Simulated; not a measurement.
Relaxed slabs of Al2N2 in one surface cell, with vacuum along the third vector.

Calculation: PBE with D3(BJ) dispersion (plane waves to 420 eV, PAW).

Slab: 4 atoms; k 9x9x1, smearing 0.025 eV, dipole-corrected; all atoms relaxed; start symmetry kept, larger cells not searched; no spin, no spin-orbit, no U.

Slab A:

```xyz
4
Lattice="3.1300 0.0000 0.0000 -1.5650 2.7107 0.0000 0.0000 0.0000 20.5000" Properties=species:S:1:pos:R:3 pbc="T T T"
Al     0.0000     1.8071     7.7055
N      1.5650     0.9036     7.6987
Al     0.0000     1.8071    11.5944
N      1.5650     0.9036    11.6013
```

Slab B:

```xyz
4
Lattice="3.1300 0.0000 0.0000 -1.5650 2.7107 0.0000 0.0000 0.0000 20.5000" Properties=species:S:1:pos:R:3 pbc="T T T"
Al     0.0000     1.8071     8.1449
N      1.5650     0.9036     8.0702
Al     1.5650     2.7107    10.7746
N      0.0000     1.8071    10.8103
```

**Question.** Rank these by energy (lowest first), as PBE with D3(BJ) dispersion gives it.

**Answer.** B (0.00 eV a cell, gap 2.68 eV), A (0.27 eV a cell, gap 2.29 eV)
